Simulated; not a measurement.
A structure of Ti 2H with hex-E stacking, 11 layers off equilibrium:

```xyz
11
Lattice="2.9388 0.0000 0.0000 -1.4694 2.5451 0.0000 0.0000 0.0000 25.5812" Properties=species:S:1:pos:R:3 pbc="T T T"
Ti     0.0000     0.0000     0.0000
Ti     0.0000     1.6967     2.3256
Ti     0.0000     0.0000     4.6511
Ti     0.0000     1.6967     6.9767
Ti     0.0000     0.0000     9.3023
Ti     0.0000     1.6967    11.6278
Ti     0.0000     0.0000    13.9534
Ti     0.0000     1.6967    16.2789
Ti     0.0000     0.0000    18.6045
Ti     0.0000     1.6967    20.9301
Ti     0.0000     3.3934    23.2556
```

Calculation: PBE (plane waves to 420 eV, PAW). Spin–orbit coupling is left out; the runs are not spin-polarised. Its k-point mesh 21×21×2, Fermi–Dirac width 0.05 eV.

Task: What forces act on the atoms (eV/Å, in the order given), and what is the pressure?

Result: 
```tsv
atom	Fx	Fy	Fz
Ti1	0.000	0.000	0.053
Ti2	0.000	0.000	0.007
Ti3	0.000	0.000	0.045
Ti4	0.000	0.000	-0.012
Ti5	0.000	0.000	0.002
Ti6	0.000	0.000	-0.002
Ti7	0.000	0.000	0.012
Ti8	0.000	0.000	-0.045
Ti9	0.000	0.000	-0.007
Ti10	0.000	0.000	-0.053
Ti11	0.000	0.000	0.000
```

Pressure: 0.10 GPa.
